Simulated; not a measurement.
Consider In₃Co (space group P4_2/mnm, No. 136; a = 6.7658 Å, c = 7.0103 Å; non-magnetic).

The values are results of PBEsol, without spin-orbit coupling, not measurements.

Before the change:

The lattice parameter a comes out as 6.766 Å.

Perturbation: cell and atoms relaxed at a pressure of 3 GPa.

Question: What does the calculation give for the lattice parameter a after the change?

Answer: The lattice parameter a drops by 0.061 Å (6.766 Å → 6.705 Å).

Load acts through the strain it causes; cell and atoms are relaxed under it. Whether these cells are dynamically stable was not tested. Starting moments died away, wholly or in part, for the base; another magnetic solution may exist. The final runs are not spin-polarised.
